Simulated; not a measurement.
Start from MgSe in the rock salt structure (space group Fm-3m, No. 225; a = 5.5084 Å).

The other end (x = 1) is MgPt in a hypothetical rock salt structure (space group Fm-3m, No. 225): 18.83 Å³/atom, gap zero.

Calculations: DFT with PBE, PAW potentials and a 420 eV plane-wave cutoff, no spin-orbit coupling.

Perturbation: a fraction x = 0.25 of the Se sites is given to Pt, ordered in a cell of 8 atoms (starting symmetry P4/mmm) and fully relaxed.

Tabulated Pauling electronegativity and covalent radius: Se 2.55, 1.20 Å; Pt 2.28, 1.36 Å.

Starting cell:

```xyz
8
Lattice="0.0000 -2.7313 -2.7313 0.0000 -2.7313 2.7313 -10.9253 0.0000 0.0000" Properties=species:S:1:pos:R:3 pbc="T T T"
Se     0.0000     0.0000     0.0000
Se    -8.1940    -2.7313     0.0000
Se    -5.4626     0.0000     0.0000
Pt    -2.7313    -2.7313     0.0000
Mg    -8.1940    -2.7313    -2.7313
Mg    -5.4626    -2.7313     0.0000
Mg    -2.7313    -2.7313    -2.7313
Mg     0.0000    -2.7313     0.0000
```

Problem. Estimate the effect on the mean first-shell distances and mixing energy.

Solution. The mean first-shell distances is Se–Mg 2.743 Å (end compound 2.754 Å), Pt–Mg 2.728 Å (end compound 2.660 Å); the mixing energy is +0.05 eV/atom (to 0.01 eV only: unlike meshes or grids).

Each x is one ordered arrangement in a small cell, which overstates ordering effects compared with a random alloy. Spin-orbit coupling is missing from the scalar runs, and it is large for Pt. No symmetry-breaking start was tried, so stability is untested. All runs are without spin polarisation.
